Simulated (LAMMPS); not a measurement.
Si (diamond structure) at 1010 K and zero pressure, started from the crystal, with several potentials, in cells of their own sizes.

Models:
- MEAM AlSiMgCuFe.meam: classical MD, pair style meam, file AlSiMgCuFe.meam (LAMMPS); Jelinek, Groh, Horstemeyer, Houze, Kim, Wagner, Moitra and Baskes, Phys Rev B, 85, 245102 (2012)
- MEAM Si_1.meam.spline: classical MD, pair style meam/spline, file Si_1.meam.spline (LAMMPS); Lenosky, Sadigh, Alonso, Bulatov, de la Rubia, Kim, Voter and Kress, Modell Simul Mater Sci Eng, 8, 825 (2000)
- MEAM Si_2.meam.spline: classical MD, pair style meam/spline, file Si_2.meam.spline (LAMMPS); Du, Lenosky, Hennig, Goedecker, Wilkins, Phys Stat Sol, 248, 2050 (2011)
- MEAM library.meam-Si: classical MD, pair style meam, file library.meam (library.meam-Si) (LAMMPS); Baskes, Phys Rev B, 46, 2727-2742 (1992)
- SNAP Si_Zuo_JPCA2020.quadratic.snap: MD with a machine-learned potential, pair style snap, file Si_Zuo_JPCA2020.quadratic.snap (LAMMPS); Y. Zuo, C. Chen, X, Li, Z. Deng, Y. Chen, J. Behler, G. Csányi, A. V. Shapeev, A. P. Thompson, M. A. Wood, S. P. Ong, "Performance and Cost Assessment of Machine Learning Interatomic Potentials" J. Phys. Chem. A 124, 4, 731-745 (2020)
- SNAP Si_Zuo_JPCA2020.snap: MD with a machine-learned potential, pair style snap, file Si_Zuo_JPCA2020.snap (LAMMPS); Y. Zuo, C. Chen, X, Li, Z. Deng, Y. Chen, J. Behler, G. Csányi, A. V. Shapeev, A. P. Thompson, M. A. Wood, S. P. Ong, "Performance and Cost Assessment of Machine Learning Interatomic Potentials" J. Phys. Chem. A 124, 4, 731-745 (2020)
- Si.edip: classical MD, pair style edip, file Si.edip (LAMMPS); Justo, Bazant, Kaxiras, Bulatov and Yip, Phys Rev B, 58, 2539 (1998)
- Si.sw: classical MD, pair style sw, file Si.sw (LAMMPS); Stillinger and Weber,  Phys Rev B, 31, 5262, (1985)
- Si.tersoff: classical MD, pair style tersoff, file Si.tersoff (LAMMPS); Tersoff, Phys Rev B, 37, 6991 (1988)
- Si.tersoff.mod: classical MD, pair style tersoff/mod, file Si.tersoff.mod (LAMMPS); Kumagai, Izumi, Hara and Sakai, Comp Mat Sci, 39, 457 (2007)
- Si.tersoff.modc: classical MD, pair style tersoff/mod/c, file Si.tersoff.modc (LAMMPS)
- SiCGe.tersoff-Si(D)-Ge: classical MD, pair style tersoff, file SiCGe.tersoff (SiCGe.tersoff-Si(D)-Ge) (LAMMPS); Tersoff, Phys Rev B, 39, 5566 (1989)
- SiC_1994.tersoff: classical MD, pair style tersoff, file SiC_1994.tersoff (LAMMPS); Tersoff, Phys Rev B, 49, 16349 (1994)
- SiC_Erhart-Albe.tersoff: classical MD, pair style tersoff, file SiC_Erhart-Albe.tersoff (LAMMPS); Erhart and Albe, Phys Rev B, 71, 035211 (2005)

```json
[
 {"potential": "Si.edip", "state": "crystal; no diffusion seen in 30 ps", "volume": "20.0895 ± 0.0007 Å³/atom", "first peak of g(r)": "2.36 Å, height 5.2", "coordination number": "4.00 (counted to 2.94 Å)", "mean phonon frequency": "11.4 THz", "rough cost (ms per atom and simulated ps)": "1 to 3"},
 {"potential": "MEAM AlSiMgCuFe.meam", "state": "crystal; no diffusion seen in 30 ps", "volume": "20.895 ± 0.002 Å³/atom", "first peak of g(r)": "2.38 Å, height 6.9", "coordination number": "4.00 (counted to 3.10 Å)", "mean phonon frequency": "14.3 THz", "rough cost (ms per atom and simulated ps)": "3 to 10"},
 {"potential": "MEAM Si_1.meam.spline", "state": "crystal; no diffusion seen in 30 ps", "volume": "19.464 ± 0.004 Å³/atom", "first peak of g(r)": "2.33 Å, height 4.5", "coordination number": "4.00 (counted to 2.98 Å)", "mean phonon frequency": "9.5 THz", "rough cost (ms per atom and simulated ps)": "3 to 10"},
 {"potential": "MEAM Si_2.meam.spline", "state": "crystal; no diffusion seen in 30 ps", "volume": "19.705 ± 0.002 Å³/atom", "first peak of g(r)": "2.33 Å, height 4.5", "coordination number": "4.00 (counted to 2.98 Å)", "mean phonon frequency": "9.6 THz", "rough cost (ms per atom and simulated ps)": "10 to 30"},
 {"potential": "MEAM library.meam-Si", "state": "crystal; no diffusion seen in 30 ps", "volume": "20.740 ± 0.002 Å³/atom", "first peak of g(r)": "2.38 Å, height 6.6", "coordination number": "4.00 (counted to 3.06 Å)", "mean phonon frequency": "13.9 THz", "rough cost (ms per atom and simulated ps)": "1 to 3"},
 {"potential": "SNAP Si_Zuo_JPCA2020.quadratic.snap", "state": "crystal; no diffusion seen in 9.0 ps", "volume": "20.671 ± 0.010 Å³/atom", "first peak of g(r)": "2.37 Å, height 4.4", "coordination number": "4.00 (counted to 3.02 Å)", "mean phonon frequency": "-", "rough cost (ms per atom and simulated ps)": "300 to 1000"},
 {"potential": "SNAP Si_Zuo_JPCA2020.snap", "state": "crystal; no diffusion seen in 9.0 ps", "volume": "20.623 ± 0.006 Å³/atom", "first peak of g(r)": "2.37 Å, height 4.4", "coordination number": "4.00 (counted to 3.10 Å)", "mean phonon frequency": "9.1 THz", "rough cost (ms per atom and simulated ps)": "100 to 300"},
 {"potential": "Si.sw", "state": "crystal; no diffusion seen in 30 ps", "volume": "20.2396 ± 0.0006 Å³/atom", "first peak of g(r)": "2.35 Å, height 5.2", "coordination number": "4.00 (counted to 2.98 Å)", "mean phonon frequency": "11.0 THz", "rough cost (ms per atom and simulated ps)": "1 to 3"},
 {"potential": "Si.tersoff", "state": "crystal; no diffusion seen in 30 ps", "volume": "19.954 ± 0.006 Å³/atom", "first peak of g(r)": "2.35 Å, height 4.7", "coordination number": "4.00 (counted to 2.94 Å)", "mean phonon frequency": "9.2 THz", "rough cost (ms per atom and simulated ps)": "1 to 3"},
 {"potential": "Si.tersoff.mod", "state": "crystal; no diffusion seen in 30 ps", "volume": "20.394 ± 0.002 Å³/atom", "first peak of g(r)": "2.35 Å, height 5.2", "coordination number": "4.00 (counted to 3.02 Å)", "mean phonon frequency": "10.8 THz", "rough cost (ms per atom and simulated ps)": "1 to 3"},
 {"potential": "Si.tersoff.modc", "state": "crystal; no diffusion seen in 30 ps", "volume": "20.409 ± 0.002 Å³/atom", "first peak of g(r)": "2.35 Å, height 5.0", "coordination number": "4.00 (counted to 2.98 Å)", "mean phonon frequency": "10.6 THz", "rough cost (ms per atom and simulated ps)": "3 to 10"},
 {"potential": "SiCGe.tersoff-Si(D)-Ge", "state": "crystal; no diffusion seen in 30 ps", "volume": "20.425 ± 0.003 Å³/atom", "first peak of g(r)": "2.36 Å, height 4.9", "coordination number": "4.00 (counted to 3.02 Å)", "mean phonon frequency": "10.5 THz", "rough cost (ms per atom and simulated ps)": "1 to 3"},
 {"potential": "SiC_1994.tersoff", "state": "crystal; no diffusion seen in 30 ps", "volume": "20.428 ± 0.001 Å³/atom", "first peak of g(r)": "2.36 Å, height 5.0", "coordination number": "4.00 (counted to 2.94 Å)", "mean phonon frequency": "10.5 THz", "rough cost (ms per atom and simulated ps)": "1 to 3"},
 {"potential": "SiC_Erhart-Albe.tersoff", "state": "crystal; no diffusion seen in 30 ps", "volume": "20.396 ± 0.001 Å³/atom", "first peak of g(r)": "2.36 Å, height 5.4", "coordination number": "4.00 (counted to 2.98 Å)", "mean phonon frequency": "11.4 THz", "rough cost (ms per atom and simulated ps)": "1 to 3"}
]
```

Costs are rough: whole-run CPU time with set-up and analysis, from shared machines, in bands a factor of about three wide.

Caution: the potential MEAM library.meam-Si is a first-neighbour MEAM set with a 4 Å cutoff, used here without a parameter file and away from the static properties it was fitted to.

States go by the mean squared displacement: a species diffuses where it passes 1.5 Å², still rises and gives D over 1e-6 cm²/s; a crystal has left its structure where atoms lie 0.35 Å off their sites on average or a cubic box changes its shape by 3 %, or the axial ratios of another lie 8 % off the starting cell's, which the potential's own relaxation can also do.

Uncertainties are statistical and leave out the potential's own error.
